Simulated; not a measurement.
**Response to strain in CdGa2Te4**

The parent structure is CdGa₂Te₄ (space group I-4, No. 82).

```
CdGa2Te4
1.0
   -3.05243     3.05243     5.89397
    3.05243    -3.05243     5.89397
    3.05243     3.05243    -5.89397
Cd Ga Te
1 2 4
Cartesian
  0.00000   0.00000   0.00000
  0.00000   3.05243   2.94699
  0.00000   0.00000   5.89397
  1.70533   1.50611   1.64758
  1.50611   4.39953  -1.64758
  1.34710   1.54632   7.54156
  1.54632  -1.34710   4.24639
```

Cartesian axes are those of the cell as printed.

Strains are applied to the cell and any free atomic positions relax.

Method: PBEsol, scalar-relativistic without spin-orbit coupling.

Notes on the quantities. pressure: mean of the normal stresses, compression positive.

```json
[
 {"case": "base", "band gap": "1.13 eV", "pressure": "0.00 GPa", "smallest direct gap": "1.13 eV"},
 {"case": "uniaxial strain ε_xx = −3.00 %", "band gap": "0.93 eV", "pressure": "0.98 GPa", "smallest direct gap": "1.08 eV"},
 {"case": "uniaxial strain ε_xx = −2.25 %", "band gap": "0.98 eV", "pressure": "0.72 GPa", "smallest direct gap": "1.10 eV"},
 {"case": "uniaxial strain ε_xx = −1.50 %", "band gap": "1.04 eV", "pressure": "0.47 GPa", "smallest direct gap": "1.11 eV"},
 {"case": "uniaxial strain ε_xx = −0.75 %", "band gap": "1.09 eV", "pressure": "0.23 GPa", "smallest direct gap": "1.12 eV"}
]
```

With Te present, leaving out spin-orbit coupling can change the band edges. Whether these cells are dynamically stable was not tested.
